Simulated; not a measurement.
# AlN, response to strain

Consider AlN in the wurtzite structure (space group P6_3mc, No. 186; a = 3.1298 Å, c = 5.0173 Å). Axes: x lies along a and z along c of the hexagonal cell.

Strains are applied to the cell and any free atomic positions relax; under biaxial strain the out-of-plane vector relaxes too; under stress the whole cell relaxes.

Calculations: PBE (plane waves to 420 eV, PAW, scalar-relativistic without spin-orbit coupling), earlier PAW set.

Notes on the quantities. pressure: mean of the normal stresses, compression positive.

```tsv
variant	pressure	width of the top valence band	band gap
base	0.0 kbar	2.34 eV	4.04 eV
biaxial strain +2.36 %, plane normal [001], relaxed out of plane	-63.6 kbar	2.41 eV	3.57 eV
isotropic strain +2.31 %	-116.0 kbar	2.23 eV	3.46 eV
uniaxial strain ε_yy = +1.36 %	-26.3 kbar	–	3.89 eV
uniaxial strain ε_zz = −3.17 %	61.3 kbar	2.57 eV	4.13 eV
uniaxial stress, 2 GPa tension along z	–	2.29 eV	4.04 eV
```

Stability under load was not tested beyond the relaxation.

The program is an electronic-structure code.
